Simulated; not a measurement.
Levels about the gap of amorphous tantalum oxide (Ta$_{16}$O$_{39}$) (55 atoms in a cell of 801 Å³, 7.29 g/cm³; zone centre alone, so wide bands show as single levels with stretches between that a denser mesh fills), at the geometry that PBE relaxed, where it gives 2.6 GPa on a denser mesh. The participation number counts the atoms over which a state spreads; weights are charges in smoothed Voronoi cells. The levels come from a single point, so bond lengths are those of that geometry. Method of the levels: PBE, scalar-relativistic without spin-orbit coupling. Sampling: the zone centre alone; Fermi-Dirac width 0.02 eV; no spin polarisation. The usual formal charges leave 2 electrons over, so the level spacing at the Fermi energy parts defect or band states and needn't be the band gap. The zone centre alone doesn't show the bands' dispersion, so the spacing is a value of this cell and mesh.

The cell was made by melting and quenching with the CHGNet potential and then relaxed with DFT. O atoms were pushed apart under 1.9 Å during the dynamics, to hinder bonds among them. The hot cell started wider than the set density and was brought back towards it in steps. It is the lowest in DFT energy of 2 quenches. It is a model cell: composition and starting density were chosen by hand, and all elements were melted together. No dispersion term was used. Its density started from a set value of 7.29 and ended at 7.29 g/cm³. Cooling (nominally 380 K/ps over its main leg) ran many orders faster than in experiment, which tends to leave more defects and strain. A cell of this size samples the disorder only roughly. The volume was held where the preparation left it and the shape relaxed, at a PBE pressure of 2.6 GPa. Stress components on the final sampling reach 2.7 GPa. On a 2×2×2 Γ-centred mesh force components of up to 0.38 eV/Å stay, since the relaxation ran on the zone centre alone.

```tsv
E - E(highest filled), eV	filling	participation number	largest on	weight O	weight Ta
-3.40	filled	18.1	O, 2 neighbours	0.96	0.04
-3.36	filled	23.2	O, 2 neighbours	0.96	0.04
-3.34	filled	21.9	O, 2 neighbours	0.96	0.04
-3.27	filled	12.9	O, 2 neighbours	0.96	0.04
-3.20	filled	13.8	O, 2 neighbours	0.96	0.04
-3.20	filled	16.4	O, 3 neighbours	0.96	0.04
0.00	filled	13.7	Ta, 6 neighbours	0.38	0.62
0.46	empty	20.9	Ta, 5 neighbours	0.36	0.64
0.56	empty	21.4	Ta, 6 neighbours	0.33	0.67
0.64	empty	22.6	Ta, 6 neighbours	0.34	0.66
0.69	empty	23.0	Ta, 6 neighbours	0.32	0.68
0.80	empty	24.4	Ta, 6 neighbours	0.36	0.64
0.84	empty	24.6	Ta, 6 neighbours	0.35	0.65
0.97	empty	18.2	Ta, 6 neighbours	0.36	0.64
```

Most localised among these is the filled level at -3.27 eV, though it still spreads over many atoms; its largest share is on an O atom, which has 2 neighbours (Ta 1.95 Å, Ta 1.97 Å).
